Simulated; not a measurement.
# A computed series for ZnS: response to strain

The reference is ZnS in the wurtzite structure (space group P6_3mc, No. 186; a = 3.845 Å, c = 6.306 Å). Axes: x lies along a and z along c of the hexagonal cell.

Strains are applied to the cell and any free atomic positions relax; under biaxial strain the out-of-plane vector relaxes too; under stress the whole cell relaxes.

Level of theory: PBE (PAW, scalar-relativistic without spin-orbit coupling), earlier PAW set.

Notes on the quantities. pressure: mean of the normal stresses, compression positive.

```json
[
 {"case": "base", "pressure": "0.00 GPa", "band gap": "2.07 eV", "space group": "P6_3mc (No. 186)"},
 {"case": "biaxial strain +1.14 %, plane normal [001], relaxed out of plane", "pressure": "-1.06 GPa", "band gap": "___", "space group": "P6_3mc (No. 186)"},
 {"case": "isotropic strain −1.36 %", "pressure": "___", "band gap": "2.26 eV", "space group": "P6_3mc (No. 186)"},
 {"case": "uniaxial strain ε_xx = +1.40 %", "pressure": "___", "band gap": "2.00 eV", "space group": "Cmc2_1 (No. 36)"},
 {"case": "uniaxial strain ε_yy = −4.07 %", "pressure": "3.05 GPa", "band gap": "2.09 eV", "space group": "Cmc2_1 (No. 36)"},
 {"case": "uniaxial strain ε_yy = −0.68 %", "pressure": "0.47 GPa", "band gap": "2.08 eV", "space group": "Cmc2_1 (No. 36)"},
 {"case": "uniaxial strain ε_zz = +3.61 %", "pressure": "-2.29 GPa", "band gap": "1.81 eV", "space group": "P6_3mc (No. 186)"},
 {"case": "tensor shear ε_yz = +3.50 %", "pressure": "0.00 GPa", "band gap": "1.95 eV", "space group": "Cm (No. 8)"},
 {"case": "uniaxial stress, 3 GPa compression along z", "pressure": "–", "band gap": "___", "space group": "P6_3mc (No. 186)"},
 {"case": "tensor shear ε_yz = +3.54 %", "pressure": "0.00 GPa", "band gap": "1.94 eV", "space group": "Cm (No. 8)"}
]
```

Q: What belongs in the blanks?

A: 
- biaxial strain +1.14 %, plane normal [001], relaxed out of plane, band gap: 2.04 eV
- isotropic strain −1.36 %, pressure: 3.11 GPa
- uniaxial strain ε_xx = +1.40 %, pressure: -0.93 GPa
- uniaxial stress, 3 GPa compression along z, band gap: 2.14 eV

Stability under load was not tested beyond the relaxation.
